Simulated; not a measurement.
NiAs-type CoSb, treated with LDA (PAW).

Settings: plane-wave cutoff 520 eV, 18×18×12 k mesh (along the axes of the cell as run), Fermi–Dirac smearing 0.05 eV, no spin polarisation, scalar-relativistic PAW data made under PBE.

The cell is scaled about its equilibrium volume:

Shape and atoms are relaxed at each volume.

| V (Å³/atom) | P (GPa) | c (Å) | a (Å) |
|---|---|---|---|
| 15.161 | 7.36 | 5.017 | 3.736 |
| 15.477 | 3.47 | 5.049 | 3.763 |
| 15.792 | 0.00 | 5.081 | 3.789 |
| 16.108 | -3.08 | 5.113 | 3.815 |
| 16.424 | -5.83 | 5.145 | 3.840 |

Note: the bulk modulus comes from volumes at which shape and atoms were relaxed.
